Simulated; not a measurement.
rock salt PbSe, (001) cell, strained to PbSe +1.0% (held in plane at the lattice of PbSe strained by +1 %): strain +1.02 and +1.02 % in plane, -0.27 % along the normal after relaxing.

```xyz
4
Lattice="4.4413 0.0000 0.0000 0.0000 4.4413 0.0000 0.0000 0.0000 6.2003" Properties=species:S:1:pos:R:3 pbc="T T T"
Pb     0.0000     0.0000     0.0000
Se     2.2207     2.2207     0.0000
Pb     2.2207     2.2207     3.1001
Se     0.0000     0.0000     3.1001
```

Values marked by level come from PBE (plane waves to 420 eV, PAW); r2SCAN (plane waves to 500 eV, PAW); PBE with spin-orbit coupling (plane waves to 420 eV, PAW); HSE06 (plane waves to 420 eV, PAW); HSE06 with spin-orbit coupling (plane waves to 420 eV, PAW). Geometries and values that name no level are of the first. Values not marked SOC have no spin–orbit coupling. Its k-point mesh 7×7×5, Fermi–Dirac width 0.01 eV. HSE06 ran on meshes of its own (5×5×3, 4×4×3); its edges and gaps are taken over the mesh and over extra points off it, mostly where PBE has its edges.

All levels ran on one geometry.

```tsv
level	mesh	gap (eV)	valence edge over the mean potential (eV)	conduction edge (eV)
PBE	7×7×5	0.48	2.59	3.07
r2SCAN	7×7×5	0.77	2.42	3.19
HSE06	5×5×3	___	___	___
PBE+SOC	7×7×5	under 0.05	–	–
HSE06+SOC	4×4×3	___	___	___
```

Q: Fill in the missing entries.

A: 
- HSE06, gap (eV): 0.90
- HSE06, valence edge over the mean potential (eV): 2.29
- HSE06, conduction edge (eV): 3.20
- HSE06+SOC, gap (eV): 0.34
- HSE06+SOC, valence edge over the mean potential (eV): 2.31
- HSE06+SOC, conduction edge (eV): 2.65
